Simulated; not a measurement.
Here is the system:

```xyz
2
Lattice="-0.0312 2.9235 2.9862 2.9235 -0.0312 2.9862 2.8923 2.8923 0.0000" Properties=species:S:1:pos:R:3 pbc="T T T"
In     0.0000     0.0000    -0.0106
P      1.4462     1.4462     1.5036
```

Method: r2SCAN with spin-orbit coupling, rigid bands (plane waves, PAW). Condition of this run: uniaxial stress along [110] of 2 GPa (compression positive) (the target of the relaxation). How the cell was made: cell and atoms relaxed with r2SCAN, then loaded as said.

### Question
Predict the electron conductivity mass (n e² τ/σ) at 300 K, by direction if it differs.

### Answer
0.086 (x), 0.086 (y), 0.089 (z) mₑ, from the diagonal elements of σ/τ. A small negative σxy makes electrons slightly heavier along [110] than across it in the xy plane.

### Question
What conductivity effective mass do dilute holes have at 300 K?

### Answer
0.27 (x), 0.27 (y), 0.53 (z) mₑ, from the diagonal elements of σ/τ. Here x and y are not principal axes: the stress makes σxy positive and nearly as large as σxx. Holes are therefore lighter than the x and y values along the stress axis [110], and far heavier across it in the xy plane, heavier even than along z.

### Question
And the band gap?

### Answer
0.95 eV at this level; semilocal functionals usually fall short of the measured gap.

Rigid bands, one relaxation time for all states, no polarons.
